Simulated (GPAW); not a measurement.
## Worked example: self-consistent single point of a sheet of Te2Pt (3 atoms in the cell) in GPAW

Computed with PBE, GPAW PAW datasets PBE (gpaw-data 1.0.1) (plane waves; GPAW 25.7.0).

This input was run:

```python
from ase import Atoms
from ase.units import GPa
from gpaw import GPAW

atoms = Atoms(['Pt', 'Te', 'Te'],
              cell=[[4.005137, 0.000000, 0.000000],
                    [-2.002569, 3.468551, 0.000000],
                    [0.000000, 0.000000, 17.263273]],
              scaled_positions=[[0.000000, 0.000000, 0.500000],
                                [0.333333, 0.666667, 0.594515],
                                [0.666667, 0.333333, 0.405485]],
              pbc=True)

calc = GPAW(mode={'name': 'pw', 'ecut': 550},
            xc='PBE',
            kpts=(7, 7, 1),
            occupations={'name': 'methfessel-paxton', 'width': 0.1, 'order': 0},
            nbands=-7,
            convergence={'density': 1e-05},
            symmetry={'symmorphic': False, 'tolerance': 0.0005},
            maxiter=100,
            txt='-')

atoms.calc = calc

energy = atoms.get_potential_energy()
print('Energy (eV):', round(energy, 6))
forces = atoms.get_forces()
print('Forces (eV/Ang):')
print(forces.round(5))
stress = atoms.get_stress()
print('Stress (GPa, Voigt):', (stress / GPa).round(4))
```

The program printed (abridged):

```
Input parameters:
  convergence: {density: 1e-05}
  kpts: [7 7 1]
  maxiter: 100
  mode: {ecut: 550,
         name: pw}
  nbands: -7
  occupations: {name: methfessel-paxton,
                order: 0,
                width: 0.1}
  symmetry: {symmorphic: False,
             tolerance: 0.0005}
  xc: PBE

species:
  Pt:
    name: Platinum
    Z: 78.0
    valence: 16
    core: 62
    charge: 0.0
    file: Pt.PBE.gz

    # Using partial waves for Pt as LCAO basis

  Te:
    name: Tellurium
    Z: 52.0
    valence: 6
    core: 46
    charge: 0.0
    file: Te.PBE.gz

    # Using partial waves for Te as LCAO basis

Reference energy: -869956.729635  # eV

Spin-paired calculation

Convergence criteria:
 Maximum [total energy] change in last 3 cyles: 0.0005 eV / valence electron
 Maximum integral of absolute [dens]ity change: 1e-05 electrons / valence electron
 Maximum integral of absolute [eigenst]ate change: 4e-08 eV^2 / valence electron
 Maximum number of scf [iter]ations: 100

Symmetries present (total): 12
Symmetries with fractional translations: 0
49 k-points: 7 x 7 x 1 Monkhorst-Pack grid
8 k-points in the irreducible part of the Brillouin zone
       k-points in crystal coordinates                weights
   0:     0.00000000    0.00000000    0.00000000          1/49
   1:     0.14285714    0.00000000    0.00000000          6/49
   2:     0.28571429   -0.14285714    0.00000000          6/49
   [... 5 lines left out ...]

Wave functions: Plane wave expansion
  Cutoff energy: 550.000 eV
  Number of coefficients (min, max): 7007, 7049
  Pulay-stress correction: 0.000000 eV/Ang^3 (de/decut=0.000000)

Occupation numbers: Methfessel-Paxton:
  width: 0.1000  # eV
  order: 0

Eigensolver

Densities:
  Coarse grid: 24*24*96 grid
  Fine grid: 48*48*192 grid
  Total Charge: 0.000000

Density mixing:
  Method: separate
  Backend: pulay
  Linear mixing parameter: 0.05
  old densities: 5
  Damping of long wavelength oscillations: 50

Hamiltonian:
  XC and Coulomb potentials evaluated on a 48*48*192 grid
  External potential:
    NoExternalPotential

XC parameters: PBE with 2 nearest neighbor stencil

Number of atoms: 3
Number of atomic orbitals: 20
Number of bands in calculation: 21
Number of valence electrons: 28
Bands to converge: occupied

Density initialized from atomic densities
  20 bands from LCAO basis set
  1 band from random numbers

Atomic positions and initial magnetic moments

Positions:
   0 Pt     0.000000    0.000000    8.631637    ( 0.0000,  0.0000,  0.0000)
   1 Te    -0.000002    2.312368   10.263275    ( 0.0000,  0.0000,  0.0000)
   2 Te     2.002570    1.156183    6.999998    ( 0.0000,  0.0000,  0.0000)

Unit cell:
           periodic     x           y           z      points  spacing
  1. axis:    yes    4.005137    0.000000    0.000000    24     0.1445
  2. axis:    yes   -2.002569    3.468551    0.000000    24     0.1445
  3. axis:    yes    0.000000    0.000000   17.263273    96     0.1798

  Lengths:   4.005137   4.005138  17.263273
  Angles:   90.000000  90.000000 120.000002

Effective grid spacing dv^(1/3) = 0.1631

     iter     time        total  log10-change:
                         energy   eigst   dens
iter:   1 --:--:--   -13.959815
iter:   2 --:--:--   -13.833490   -1.18  -1.27
iter:   3 --:--:--   -13.568102   -1.47  -1.29
iter:   4 --:--:--   -13.499361   -2.04  -1.37
iter:   5 --:--:--   -13.513491   -1.82  -1.51
iter:   6 --:--:--   -13.472769   -2.51  -1.84
iter:   7 --:--:--   -13.451700   -2.60  -2.17
iter:   8 --:--:--   -13.452649   -3.23  -2.53
iter:   9 --:--:--   -13.450327c  -3.22  -2.62
iter:  10 --:--:--   -13.450374c  -3.62  -3.05
iter:  11 --:--:--   -13.450489c  -3.98  -3.31
iter:  12 --:--:--   -13.450437c  -4.23  -3.14
iter:  13 --:--:--   -13.450406c  -4.54  -3.60
iter:  14 --:--:--   -13.450398c  -4.83  -3.90
   [... 3 lines left out ...]
iter:  18 --:--:--   -13.450394c  -5.97  -4.23
iter:  19 --:--:--   -13.450394c  -6.20  -4.24
iter:  20 --:--:--   -13.450393c  -6.50  -4.32
iter:  21 --:--:--   -13.450389c  -6.77  -4.36
iter:  22 --:--:--   -13.450388c  -7.19  -4.51
iter:  23 --:--:--   -13.450388c  -7.43c -4.77
iter:  24 --:--:--   -13.450390c  -7.50c -4.83
iter:  25 --:--:--   -13.450390c  -7.79c -4.92
iter:  26 --:--:--   -13.450390c  -7.95c -5.03c

Converged after 26 iterations.

Dipole moment: (-0.000000, -0.000000, 0.000000) |e|*Ang

Energy contributions relative to reference atoms: (reference = -869956.729635)

Kinetic:        -22.197453
Potential:      +16.118675
External:        +0.000000
XC:              -7.168840
Entropy (-ST):   -0.003655
Local:           -0.200944
SIC:             +0.000000
--------------------------
Free energy:    -13.452218
Extrapolated:   -13.450390

Showing only first 2 kpts
 Kpt  Band  Eigenvalues  Occupancy
  0    12     -0.54258    1.64054
  0    13     -0.54257    1.64048
  0    14      1.14844    0.00000
  0    15      1.14845    0.00000

  1    12     -1.21087    2.00000
  1    13     -0.69803    1.99816
  1    14      0.13921    0.00000
  1    15      0.92886    0.00000

Fermi level: -0.47778

Gap: 0.174 eV
Transition (v -> c):
  (s=0, k=0, n=13, [0.00, 0.00, 0.00]) -> (s=0, k=6, n=14, [0.43, 0.29, 0.00])
Direct/indirect transitions are different
Direct gap: 0.837 eV
Transition at: (s=0, k=1, n=13, [0.14, 0.00, 0.00])
Energy (eV): -13.45039

Forces in eV/Ang:
  0 Pt    0.00000    0.00000    0.00000
  1 Te   -0.00000    0.00000   -1.90154
  2 Te    0.00000   -0.00000    1.90154

Stress tensor:
     0.015053     0.000000     0.000000
     0.000000     0.015053    -0.000000
     0.000000    -0.000000     0.025942
Stress (GPa, Voigt): [ 2.4118  2.4118  4.1563 -0.      0.      0.    ]
```

The run converged in 26 iterations. GPAW prints stress with tension positive.

The starting cell was generated: these elements placed on a structure prototype, without a prior relaxation; it need not be a known phase or ordering of this composition. Its lattice was rescaled in the plane by a random factor within 2.5 % of one. Spin-orbit coupling is off. Spin polarisation is off. Forces in this geometry exceed 1 eV/Å. The log's line on a gap gives a spacing of levels on this mesh, which the program prints for metals too.

Cost on one core of a shared machine: roughly 50 s.
